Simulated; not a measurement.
Here is the system:

```yaml
crystal:
  lattice:
    - [3.18893, 0.00000, 0.00000]
    - [-1.59447, 2.76169, 0.00000]
    - [0.00000, 0.00000, 5.19236]
  atoms:
    - { symbol: Ga, position: [0.66667, 0.33333, 0.49908] }
    - { symbol: Ga, position: [0.33333, 0.66667, 0.99908] }
    - { symbol: N, position: [0.66667, 0.33333, 0.87592] }
    - { symbol: N, position: [0.33333, 0.66667, 0.37592] }
```

Space group of this cell: P6_3mc, wurtzite. The cell is taken as given; by r2SCAN its mean pressure is -1.0 GPa.

Computed with r2SCAN (plane waves, PAW).

The current runs along the normal of the first two printed vectors; no spin-orbit coupling. Scaled by the factor s: all lengths (ions clamped). Meshes 12×12×6 and 12×12 across the current in all rows.

```json
[
 {"s": "0.98", "mean pressure (GPa)": "12.3", "band gap (eV)": "2.74"},
 {"s": "1.00", "mean pressure (GPa)": "-1.0", "band gap (eV)": "2.31"},
 {"s": "1.02", "mean pressure (GPa)": "-11.1", "band gap (eV)": "?"}
]
```

**Question.** Take the slope of the band gap against ln s from the two given rows, extrapolate to s = 1.02, and say what the run there gives.

**Answer.** Slope = (2.74 − 2.31) / ln 0.98 = -21.3 eV. The line gives 2.31 + (-21.3) × ln 1.02 = 1.89 eV. The run gives 1.90 eV, on the line within the rounding of the printed gaps.
